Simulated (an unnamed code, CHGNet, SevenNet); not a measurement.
# Rutile RuO2: properties by level of theory

Reference values: lattice constant a 4.497 Å (measured, room temperature, no zero-point or thermal correction; as tabulated in Hiroi (2015), arXiv:1503.02262); lattice parameter c 3.105 Å (measured, room temperature, no zero-point or thermal correction; as tabulated in Hiroi (2015), arXiv:1503.02262).

```tsv
level (code)	lattice constant a (Å)	c axis length (Å)
CHGNet 0.3.0	4.518	3.163
SevenNet-0	4.548	3.134
PBE (unnamed code)	4.523	3.119
r²SCAN (unnamed code)	4.480	3.107
```

Differences from the reference values (errors of the level alone only where the reference is corrected to a static lattice):

| level | lattice constant a (%) | lattice parameter c (%) |
|---|---|---|
| CHGNet 0.3.0 | +0.47 | +1.87 |
| SevenNet-0 | +1.13 | +0.93 |
| PBE | +0.58 | +0.45 |
| r²SCAN | -0.38 | +0.06 |

Nearest: lattice constant a, not ranked (reference at room or unstated temperature); lattice parameter c, not ranked (reference at room or unstated temperature).

Machine-learned potentials (CHGNet 0.3.0, SevenNet-0) are trained on DFT data: a solid inside that data is no test of them.

The unnamed code's density-functional and Hartree–Fock values are scalar-relativistic unless marked +SOC, with PAW data made under PBE.

The crystal itself was run without spin with PBE, r²SCAN; a magnetic state was not tried in these runs.

Differences are worked out from the printed values.

Static lattice: no zero-point or thermal effects.

The unnamed code is an electronic-structure program.
